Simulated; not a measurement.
Consider a (10-10) superlattice of 6 layers of GaAs and 2 of MgS (both in the wurtzite type), in-plane lattice that of GaAs; the cell holds Ga12As12Mg4S4 (GaAs and MgS held in this type, which need not be the stable form).

Calculation: PBE (plane waves to 420 eV, PAW). Spin–orbit coupling is left out; PBE gaps are too small against experiment. Its k-point mesh 8×5×1, Fermi–Dirac width 0.01 eV.

Problem. Predict its period and gap.

Solution. 
| Property | Result |
|---|---|
| period | 28.03 Å |
| in-plane lattice vector | 4.050 Å |
| strain of bulk MgS held on this lattice, in plane and along the normal | -0.10 and +2.79 %, then -1.19 % |
| PBE gap of the superlattice over the mesh and listed points off it | 0.42 eV |
